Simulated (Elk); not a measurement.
## Short convergence ladders for zinc-blende BN with one atom displaced (R3m, 2 atoms in the cell)

```
CELL_PARAMETERS angstrom
      0.00000     1.79846     1.79846
      1.79846     0.00000     1.79846
      1.79846     1.79846     0.00000
ATOMIC_POSITIONS crystal
  B  0.00803 0.00803 0.00803
  N  0.25000 0.25000 0.25000
```

Base method: Elk with PBE, all-electron FP-LAPW, Elk's shipped species files, LAPW+lo basis.

Base settings: xctype = 20; rgkmax = 7.5; stype = 3; swidth = 0.000734986 Ha; ngridk = 5 5 5; gmaxvr = 16 1/bohr; nxoapwlo = 1.

**Shifted k-point meshes**

In this ladder: vkloff = 0.5 0.5 0.5.

Only quantities that move along the ladder and can be compared are tabulated.

```tsv
ngridk	free energy less the last step's (meV/atom)
3 3 3	7.63
4 4 4	1.77
5 5 5	0.52
7 7 7	0.00
9 9 9	0.00
11 11 11	0.00
13 13 13	0.00
16 16 16	0.00
18 18 18	0.00
```

Coarsest ngridk that holds the free energy within 1 meV/atom of the last step, with all finer ones: 5 5 5; the step before is off by 1.8 meV/atom.

**The width of Fermi-Dirac smearing**

The mesh stays at the base's, so the ladder's end is converged at best in this setting alone.

BN is an insulator: at widths far below its gap the states are either full or empty, and the energy no longer depends on the width.

Only quantities that move along the ladder and can be compared are tabulated; pressure and forces are left out.

| swidth | free energy less the last step's (meV/atom) | energy extrapolated to zero width less the last step's (meV/atom) |
|---|---|---|
| 0.0367493 Ha | -21.63 | 30.34 |
| 0.0183747 Ha | -0.45 | 1.05 |
| 0.00734986 Ha | 0.00 | 0.00 |
| 0.00367493 Ha | 0.00 | 0.00 |

Widest swidth that holds the energy extrapolated to zero width within 2 meV/atom of the last step, with all finer ones: 0.0183747 Ha; the step before is off by 30 meV/atom.

Widest swidth that holds the free energy within 2 meV/atom of the last step, with all finer ones: 0.0183747 Ha; the step before is off by 22 meV/atom.

On the base run: the starting cell has typed, rounded lattice constants, without a prior relaxation at this level. Its lattice was rescaled by up to half a per cent. One atom was moved a little off its site on purpose. Values depend on the basis (sphere radii, cutoffs, local orbitals), which need not be converged. A gap is left out here, as mesh or smearing make it unsure.
